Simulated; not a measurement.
Take CrCuO$_{2}$ (space group R-3m, No. 166; a = 3.0127 Å, c = 17.1117 Å (hexagonal axes); ferromagnetic) as the base. Axes: x lies along a and z along c of the hexagonal cell.

Calculations: DFT with PBE, PAW potentials and a 420 eV plane-wave cutoff, without spin-orbit coupling.

Before the change:

```
Item                   Result
--------------  -------------
Magnetic state  ferromagnetic
Band gap              1.08 eV
```

Modification: tensor shear ε_xy = −0.82 % (engineering shear γ = -0.0164), atoms relaxed at fixed cell.

Problem. Estimate the effect on the stress.

Solution. The stress (xx, yy, zz, yz, xz, xy; compression positive) comes out as (0.0, 0.0, 0.0, 0.0, 0.0, 1.3) GPa.

Problem. Predict the new energy relative to the base.

Solution. The energy increases by 0.8 meV/atom.

Problem. How does this affect the magnetic state?

Solution. The magnetic state stays ferromagnetic.

Problem. Predict the new band gap.

Solution. The band gap shrinks by 0.02 eV (1.08 eV → 1.06 eV).

The cells carry an imposed strain or load. No phonon test of stability was made. No Hubbard U is applied and the magnetic state is the run's own (CrCuO2 ferromagnetic); other magnetic orders, which need larger cells, were not tried and can change the gap.
